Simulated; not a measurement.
Start of a relaxation of (Nb,W) alloy cell NbW (body-centred cubic start), prepared with a machine-learned potential:

```yaml
crystal:
  lattice:
    - [6.49233, 0.00110, -3.24612]
    - [3.24520, -6.49670, 0.00025]
    - [-3.24601, -0.00015, -6.49193]
  atoms:
    - { symbol: Nb, position: [0.79657, 0.74784, 0.84501] }
    - { symbol: Nb, position: [0.20363, 0.49988, 0.89954] }
    - { symbol: Nb, position: [0.59571, 0.25315, 0.94852] }
    - { symbol: Nb, position: [0.20606, 0.74555, 0.64610] }
    - { symbol: W, position: [0.59998, 0.49866, 0.69763] }
    - { symbol: W, position: [0.59899, 0.75204, 0.44874] }
    - { symbol: Nb, position: [0.00359, 0.24824, 0.74757] }
    - { symbol: Nb, position: [0.40319, 0.99695, 0.79889] }
    - { symbol: W, position: [0.00261, 0.49799, 0.49756] }
    - { symbol: W, position: [0.40101, 0.24801, 0.54443] }
    - { symbol: W, position: [0.79817, 0.00000, 0.59789] }
    - { symbol: Nb, position: [0.00073, 0.74873, 0.25437] }
    - { symbol: W, position: [0.39927, 0.49971, 0.30149] }
    - { symbol: Nb, position: [0.79718, 0.25421, 0.35532] }
    - { symbol: W, position: [0.39953, 0.75286, 0.05485] }
    - { symbol: Nb, position: [0.79388, 0.50519, 0.10334] }
    - { symbol: W, position: [0.20456, 0.99934, 0.39647] }
    - { symbol: W, position: [0.20274, 0.24882, 0.15480] }
    - { symbol: W, position: [0.59455, 0.00203, 0.20466] }
    - { symbol: Nb, position: [0.99805, 0.00079, 0.00283] }
```

Calculation: PBE (plane waves to 420 eV, PAW). No spin–orbit coupling; the runs are not spin-polarised. Its k-point mesh 5×5×5, Fermi–Dirac width 0.05 eV.

Held fixed: nothing of the cell; free forces relaxed under 0.03 eV/Å.

Task: What does it relax into, and how much energy is released?

Result: The energy falls by 0.066 eV, and the end has space group P1.

```yaml
crystal:
  lattice:
    - [6.48053, 0.00561, -3.24275]
    - [3.23598, -6.46317, 0.00267]
    - [-3.23877, 0.00127, -6.48250]
  atoms:
    - { symbol: Nb, position: [0.79780, 0.75009, 0.84717] }
    - { symbol: Nb, position: [0.20315, 0.49837, 0.90026] }
    - { symbol: Nb, position: [0.59808, 0.25087, 0.94972] }
    - { symbol: Nb, position: [0.20211, 0.74754, 0.64602] }
    - { symbol: W, position: [0.59830, 0.50138, 0.69814] }
    - { symbol: W, position: [0.59948, 0.75081, 0.44953] }
    - { symbol: Nb, position: [0.99989, 0.24975, 0.74497] }
    - { symbol: Nb, position: [0.40135, 0.99972, 0.79989] }
    - { symbol: W, position: [0.00209, 0.49805, 0.49715] }
    - { symbol: W, position: [0.40264, 0.24876, 0.54611] }
    - { symbol: W, position: [0.79654, 0.00004, 0.59647] }
    - { symbol: Nb, position: [0.99943, 0.75062, 0.25437] }
    - { symbol: W, position: [0.39944, 0.50037, 0.30116] }
    - { symbol: Nb, position: [0.79808, 0.25146, 0.35251] }
    - { symbol: W, position: [0.40104, 0.75080, 0.05343] }
    - { symbol: Nb, position: [0.79744, 0.50180, 0.10235] }
    - { symbol: W, position: [0.20465, 0.99931, 0.39878] }
    - { symbol: W, position: [0.20236, 0.24958, 0.15683] }
    - { symbol: W, position: [0.59347, 0.00115, 0.20299] }
    - { symbol: Nb, position: [0.00266, 0.99952, 0.00215] }
```
